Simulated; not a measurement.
A structure of (C)7/(BN)7 zinc blende (110) superlattice on BN off equilibrium:

```xyz
28
Lattice="2.5630 0.0000 0.0000 0.0000 3.6247 0.0000 0.0000 0.0000 17.6892" Properties=species:S:1:pos:R:3 pbc="T T T"
C      0.0000     0.0000     0.0000
C      1.2815     0.9062     0.0000
C      1.2815     1.8123     1.2455
C      0.0000     2.7185     1.2455
C      0.0000     0.0000     2.4910
C      1.2815     0.9062     2.4910
C      1.2815     1.8123     3.7365
C      0.0000     2.7185     3.7365
C      0.0000     0.0000     4.9820
C      1.2815     0.9062     4.9820
C      1.2815     1.8123     6.2275
C      0.0000     2.7185     6.2275
C      0.0000     0.0000     7.4731
C      1.2815     0.9062     7.4731
B      1.2815     1.8123     8.7366
N      0.0000     2.7185     8.7366
B      0.0000     0.0000    10.0181
N      1.2815     0.9062    10.0181
B      1.2815     1.8123    11.2996
N      0.0000     2.7185    11.2996
B      0.0000     0.0000    12.5811
N      1.2815     0.9062    12.5811
B      1.2815     1.8123    13.8627
N      0.0000     2.7185    13.8627
B      0.0000     0.0000    15.1442
N      1.2815     0.9062    15.1442
B      1.2815     1.8123    16.4257
N      0.0000     2.7185    16.4257
```

These are PBE (plane waves to 420 eV, PAW) values and carry that method's errors. Scalar-relativistic, without spin–orbit coupling. Its k-point mesh 9×7×2, Fermi–Dirac width 0.01 eV.

Q: What forces act on the atoms (eV/Å, in the order given), and what is the pressure?

A: 
| atom | Fx | Fy | Fz |
|---|---|---|---|
| C1 | 0.000 | -0.010 | 0.074 |
| C2 | 0.000 | -1.213 | 0.346 |
| C3 | 0.000 | -0.146 | 0.123 |
| C4 | 0.000 | -0.395 | -0.359 |
| C5 | 0.000 | 0.206 | -0.084 |
| C6 | 0.000 | 0.042 | 0.074 |
| C7 | 0.000 | -0.016 | 0.000 |
| C8 | 0.000 | -0.141 | 0.000 |
| C9 | 0.000 | 0.206 | 0.084 |
| C10 | 0.000 | 0.042 | -0.074 |
| C11 | 0.000 | -0.146 | -0.123 |
| C12 | 0.000 | -0.395 | 0.359 |
| C13 | 0.000 | -0.010 | -0.074 |
| C14 | 0.000 | -1.213 | -0.346 |
| B15 | 0.000 | 0.134 | 0.593 |
| N16 | 0.000 | 1.103 | 0.011 |
| B17 | 0.000 | 0.250 | 0.017 |
| N18 | 0.000 | 0.217 | 0.409 |
| B19 | 0.000 | -0.123 | 0.003 |
| N20 | 0.000 | -0.038 | -0.099 |
| B21 | 0.000 | 0.078 | 0.000 |
| N22 | 0.000 | 0.024 | 0.000 |
| B23 | 0.000 | -0.123 | -0.003 |
| N24 | 0.000 | -0.038 | 0.099 |
| B25 | 0.000 | 0.250 | -0.017 |
| N26 | 0.000 | 0.217 | -0.409 |
| B27 | 0.000 | 0.134 | -0.593 |
| N28 | 0.000 | 1.103 | -0.011 |

Pressure: -1.82 GPa.
